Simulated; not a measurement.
# Cu on the (0001) surface of wurtzite GaN (2x2 N adatom at H3; a constructed slab, bottom: 3 H on 4 bottom sites), one in a cell of 36 Å², started at the site 'over Ga at depth 1.1 Å'

Host crystal: wurtzite GaN, with a band gap (PBE, scalar-relativistic without spin-orbit coupling).

These are PBE (plane waves to 420 eV, PAW) values and carry that method's errors.

Set-up: 45 atoms, 13.4 Å thick at the start with caps and adatoms under the adsorbate (thin: gaps and levels are the slab's own); mesh 4x4x1; 0.01 eV smearing; dipole correction on; 23 atoms held, the rest relaxed; start symmetry kept, larger cells not searched; spin-polarised, ending with about 0.1 μB a cell, a value that depends on the mesh; orders that need a larger cell were not tried, no spin-orbit, no U, no dispersion correction. The slab shows no gap over 0.04 eV on its mesh. At the end it is bonded to Ga + N. In PBE it is, or lies within 0.03 eV of, the lowest of the starts that converged.

```yaml
energy of the end state, in which the adsorbate broke or entered a bond of the host, against an atom of fcc Cu: 1.01 eV
change_of_the_step_from_the_bottom_to_the_top_vacuum_level_against_the_clean_slab: -1.11 eV
energy_released_by_relaxation: 0.83 eV
height of the binding atom over the mean of the host atoms within 0.3 Å of the top one: 0.810 Å
largest_move_of_a_host_atom: 0.71 Å
caution: the clean host was not checked against rearrangement in a larger or rattled cell
note: in the relaxation the adsorbate left its starting site by 0.7 Å
```

A negative adsorption energy means that the adsorbate is more stable on the surface than in its reference.
